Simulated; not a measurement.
```
CELL_PARAMETERS angstrom
      4.02460     0.00000     0.00000
      0.00000     4.02460     0.00000
      0.00000     0.00000    33.64145
ATOMIC_POSITIONS crystal
  Sr 0.00000 0.00000 0.00058
  O  0.50000 0.50000 0.99982
  Ti 0.50000 0.50000 0.05743
  O  0.50000 0.00000 0.05743
  O  0.00000 0.50000 0.05743
  Sr 0.00000 0.00000 0.11428
  O  0.50000 0.50000 0.11504
  Zr 0.50000 0.50000 0.17866
  O  0.50000 0.00000 0.17859
  O  0.00000 0.50000 0.17859
  Sr 0.00000 0.00000 0.24132
  O  0.50000 0.50000 0.24155
  Zr 0.50000 0.50000 0.30477
  O  0.50000 0.00000 0.30473
  O  0.00000 0.50000 0.30473
  Sr 0.00000 0.00000 0.36786
  O  0.50000 0.50000 0.36790
  Zr 0.50000 0.50000 0.43108
  O  0.50000 0.00000 0.43108
  O  0.00000 0.50000 0.43108
  Sr 0.00000 0.00000 0.49425
  O  0.50000 0.50000 0.49426
  Zr 0.50000 0.50000 0.55743
  O  0.50000 0.00000 0.55743
  O  0.00000 0.50000 0.55743
  Sr 0.00000 0.00000 0.62061
  O  0.50000 0.50000 0.62061
  Zr 0.50000 0.50000 0.68378
  O  0.50000 0.00000 0.68379
  O  0.00000 0.50000 0.68379
  Sr 0.00000 0.00000 0.74700
  O  0.50000 0.50000 0.74696
  Zr 0.50000 0.50000 0.81010
  O  0.50000 0.00000 0.81014
  O  0.00000 0.50000 0.81014
  Sr 0.00000 0.00000 0.87354
  O  0.50000 0.50000 0.87331
  Zr 0.50000 0.50000 0.93620
  O  0.50000 0.00000 0.93627
  O  0.00000 0.50000 0.93627
```

Values marked by level come from PBE (plane waves to 420 eV, PAW); HSE06 (plane waves to 420 eV, PAW). Geometries and values that name no level are of the first. No spin–orbit coupling; the runs are not spin-polarised; PBE gaps are too small against experiment. Its k-point mesh 6×6×1, Fermi–Dirac width 0.01 eV. HSE06 ran on meshes of its own (4×4×1); its edges and gaps are taken over the mesh and over extra points off it, mostly where PBE has its edges.

Problem. This cell holds two materials in layers. Name them, and give its gap.

Solution. A (001) superlattice of 1 unit cells of SrTiO3 and 7 of SrZrO3 (both in the cubic perovskite type), in-plane lattice that of KTaO3; the cell holds Sr8O24Ti1Zr7 (SrZrO3 held in this type, which need not be the stable form; untilted and non-polar, as the cell's symmetry holds it, where a distortion can lie lower).
strain of bulk SrTiO3 held on this lattice, in plane and along the normal: +2.24 %, then -1.30 %
strain of bulk SrZrO3 held on this lattice, in plane and along the normal: -3.53 %, then +1.87 %
PBE gap of the superlattice over the mesh and listed points off it: 1.88 eV
HSE06 gap of the superlattice over the mesh and listed points off it: 3.33 eV
